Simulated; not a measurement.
Electronic density of states of amorphous germanium telluride (Ge27Te27), density 5.89 g/cm³, on a 2×2×2 Γ-centred mesh with a Gaussian width of 0.1 eV; energies count from the Fermi level. Cell and mesh are small, so fine structure isn't converged. Level of theory: PBE-D3(BJ), scalar-relativistic without spin-orbit coupling, PAW (unnamed code default set, large-core Te) (plane waves to 420 eV). Sampling: a 2×2×2 Γ-centred mesh; Fermi-Dirac width 0.05 eV; no spin polarisation. The levels at the Fermi energy are partly filled. A closed spacing in one fast-quenched cell at PBE doesn't show the material to be a metal.

A CHGNet melt-quench gave the starting glass, which DFT then relaxed. The hot cell started wider than the set density and was brought back towards it in steps. It is the lowest in DFT energy of 4 quenches. It is a model cell: composition and starting density were chosen by hand, and all elements were melted together. The geometry includes D3(BJ) dispersion. Its density started from a set value of 5.33 and ended at 5.89 g/cm³. Cooling (nominally 42 K/ps over its main leg) ran many orders faster than in experiment, which tends to leave more defects and strain. A cell of this size samples the disorder only roughly. The volume was free in the relaxation, at fixed shape. Stress components on the final sampling reach 0.9 GPa. On a 2×2×2 Γ-centred mesh force components of up to 0.22 eV/Å stay, since the relaxation ran on one k-point at (1/4, 1/4, 1/4).

```
E - EF (eV)  states/(eV atom)
-----------  ----------------
-12.00                   0.37
-11.90                   0.38
-11.80                   0.38
-11.70                   0.41
-11.60                   0.49
-11.50                   0.52
-11.40                   0.59
-11.30                   0.63
-11.20                   0.61
-11.10                   0.63
-11.00                   0.59
-10.90                   0.50
-10.80                   0.45
-10.70                   0.34
-10.60                   0.23
-10.50                   0.19
-10.40                   0.07
-10.30                   0.01
-10.20                   0.00
-10.10                   0.00
-10.00                   0.00
-9.90                    0.02
-9.80                    0.13
-9.70                    0.16
-9.60                    0.06
-9.50                    0.03
-9.40                    0.06
-9.30                    0.11
-9.20                    0.21
-9.10                    0.24
-9.00                    0.24
-8.90                    0.28
-8.80                    0.31
-8.70                    0.29
-8.60                    0.29
-8.50                    0.33
-8.40                    0.34
-8.30                    0.31
-8.20                    0.36
-8.10                    0.39
-8.00                    0.35
-7.90                    0.34
-7.80                    0.37
-7.70                    0.43
-7.60                    0.42
-7.50                    0.36
-7.40                    0.34
-7.30                    0.35
-7.20                    0.31
-7.10                    0.34
-7.00                    0.35
-6.90                    0.33
-6.80                    0.28
-6.70                    0.19
-6.60                    0.20
-6.50                    0.26
-6.40                    0.26
-6.30                    0.21
-6.20                    0.10
-6.10                    0.02
-6.00                    0.00
-5.90                    0.00
-5.80                    0.00
-5.70                    0.00
-5.60                    0.00
-5.50                    0.00
-5.40                    0.00
-5.30                    0.00
-5.20                    0.00
-5.10                    0.00
-5.00                    0.04
-4.90                    0.18
-4.80                    0.37
-4.70                    0.45
-4.60                    0.49
-4.50                    0.50
-4.40                    0.54
-4.30                    0.58
-4.20                    0.56
-4.10                    0.57
-4.00                    0.64
-3.90                    0.67
-3.80                    0.67
-3.70                    0.67
-3.60                    0.65
-3.50                    0.65
-3.40                    0.60
-3.30                    0.63
-3.20                    0.65
-3.10                    0.67
-3.00                    0.64
-2.90                    0.61
-2.80                    0.64
-2.70                    0.69
-2.60                    0.74
-2.50                    0.73
-2.40                    0.66
-2.30                    0.67
-2.20                    0.69
-2.10                    0.69
-2.00                    0.69
-1.90                    0.69
-1.80                    0.73
-1.70                    0.73
-1.60                    0.72
-1.50                    0.74
-1.40                    0.77
-1.30                    0.75
-1.20                    0.66
-1.10                    0.60
-1.00                    0.64
-0.90                    0.69
-0.80                    0.68
-0.70                    0.60
-0.60                    0.56
-0.50                    0.52
-0.40                    0.47
-0.30                    0.42
-0.20                    0.39
-0.10                    0.30
0.00                     0.22
0.10                     0.25
0.20                     0.28
0.30                     0.27
0.40                     0.26
0.50                     0.34
0.60                     0.39
0.70                     0.33
0.80                     0.33
0.90                     0.47
1.00                     0.52
1.10                     0.45
1.20                     0.46
1.30                     0.52
1.40                     0.61
1.50                     0.60
1.60                     0.63
1.70                     0.63
1.80                     0.57
1.90                     0.57
2.00                     0.62
2.10                     0.65
2.20                     0.69
2.30                     0.65
2.40                     0.70
2.50                     0.69
2.60                     0.68
2.70                     0.74
```
